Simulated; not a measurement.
Start of a relaxation of (MgO)8/(TiC)8 rock salt (001) superlattice on MgO:

```yaml
crystal:
  lattice:
    - [3.00776, 0.00000, 0.00000]
    - [0.00000, 3.00776, 0.00000]
    - [0.00000, 0.00000, 34.64139]
  atoms:
    - { symbol: Mg, position: [0.00000, 0.00000, 0.00000] }
    - { symbol: O, position: [0.50000, 0.50000, 0.00000] }
    - { symbol: Mg, position: [0.50000, 0.50000, 0.06139] }
    - { symbol: O, position: [0.00000, 0.00000, 0.06139] }
    - { symbol: Mg, position: [0.00000, 0.00000, 0.12279] }
    - { symbol: O, position: [0.50000, 0.50000, 0.12279] }
    - { symbol: Mg, position: [0.50000, 0.50000, 0.18418] }
    - { symbol: O, position: [0.00000, 0.00000, 0.18418] }
    - { symbol: Mg, position: [0.00000, 0.00000, 0.24558] }
    - { symbol: O, position: [0.50000, 0.50000, 0.24558] }
    - { symbol: Mg, position: [0.50000, 0.50000, 0.30697] }
    - { symbol: O, position: [0.00000, 0.00000, 0.30697] }
    - { symbol: Mg, position: [0.00000, 0.00000, 0.36837] }
    - { symbol: O, position: [0.50000, 0.50000, 0.36837] }
    - { symbol: Mg, position: [0.50000, 0.50000, 0.42976] }
    - { symbol: O, position: [0.00000, 0.00000, 0.42976] }
    - { symbol: Ti, position: [0.00000, 0.00000, 0.49226] }
    - { symbol: C, position: [0.50000, 0.50000, 0.49226] }
    - { symbol: Ti, position: [0.50000, 0.50000, 0.55587] }
    - { symbol: C, position: [0.00000, 0.00000, 0.55587] }
    - { symbol: Ti, position: [0.00000, 0.00000, 0.61947] }
    - { symbol: C, position: [0.50000, 0.50000, 0.61947] }
    - { symbol: Ti, position: [0.50000, 0.50000, 0.68308] }
    - { symbol: C, position: [0.00000, 0.00000, 0.68308] }
    - { symbol: Ti, position: [0.00000, 0.00000, 0.74668] }
    - { symbol: C, position: [0.50000, 0.50000, 0.74668] }
    - { symbol: Ti, position: [0.50000, 0.50000, 0.81029] }
    - { symbol: C, position: [0.00000, 0.00000, 0.81029] }
    - { symbol: Ti, position: [0.00000, 0.00000, 0.87389] }
    - { symbol: C, position: [0.50000, 0.50000, 0.87389] }
    - { symbol: Ti, position: [0.50000, 0.50000, 0.93750] }
    - { symbol: C, position: [0.00000, 0.00000, 0.93750] }
```

Method: PBE (plane waves to 420 eV, PAW). Scalar-relativistic, without spin–orbit coupling; the runs are not spin-polarised. Its k-point mesh 12×12×1, Fermi–Dirac width 0.05 eV.

Held fixed: cell quantities a, b, angles; free forces relaxed under 0.02 eV/Å.

Q: What does it relax into, and how much energy is released?

A: The energy falls by 0.124 eV, and the end has space group P4/nmm, which the start had and the run cannot lower.

```yaml
crystal:
  lattice:
    - [3.00776, 0.00000, 0.00000]
    - [0.00000, 3.00776, 0.00000]
    - [0.00000, 0.00000, 34.75740]
  atoms:
    - { symbol: Mg, position: [0.00000, 0.00000, 0.00052] }
    - { symbol: O, position: [0.50000, 0.50000, 0.00069] }
    - { symbol: Mg, position: [0.50000, 0.50000, 0.06190] }
    - { symbol: O, position: [0.00000, 0.00000, 0.06190] }
    - { symbol: Mg, position: [0.00000, 0.00000, 0.12310] }
    - { symbol: O, position: [0.50000, 0.50000, 0.12310] }
    - { symbol: Mg, position: [0.50000, 0.50000, 0.18429] }
    - { symbol: O, position: [0.00000, 0.00000, 0.18429] }
    - { symbol: Mg, position: [0.00000, 0.00000, 0.24548] }
    - { symbol: O, position: [0.50000, 0.50000, 0.24548] }
    - { symbol: Mg, position: [0.50000, 0.50000, 0.30666] }
    - { symbol: O, position: [0.00000, 0.00000, 0.30666] }
    - { symbol: Mg, position: [0.00000, 0.00000, 0.36786] }
    - { symbol: O, position: [0.50000, 0.50000, 0.36787] }
    - { symbol: Mg, position: [0.50000, 0.50000, 0.42925] }
    - { symbol: O, position: [0.00000, 0.00000, 0.42907] }
    - { symbol: Ti, position: [0.00000, 0.00000, 0.49528] }
    - { symbol: C, position: [0.50000, 0.50000, 0.49462] }
    - { symbol: Ti, position: [0.50000, 0.50000, 0.55794] }
    - { symbol: C, position: [0.00000, 0.00000, 0.55737] }
    - { symbol: Ti, position: [0.00000, 0.00000, 0.62069] }
    - { symbol: C, position: [0.50000, 0.50000, 0.62047] }
    - { symbol: Ti, position: [0.50000, 0.50000, 0.68351] }
    - { symbol: C, position: [0.00000, 0.00000, 0.68344] }
    - { symbol: Ti, position: [0.00000, 0.00000, 0.74626] }
    - { symbol: C, position: [0.50000, 0.50000, 0.74633] }
    - { symbol: Ti, position: [0.50000, 0.50000, 0.80907] }
    - { symbol: C, position: [0.00000, 0.00000, 0.80929] }
    - { symbol: Ti, position: [0.00000, 0.00000, 0.87183] }
    - { symbol: C, position: [0.50000, 0.50000, 0.87239] }
    - { symbol: Ti, position: [0.50000, 0.50000, 0.93448] }
    - { symbol: C, position: [0.00000, 0.00000, 0.93514] }
```
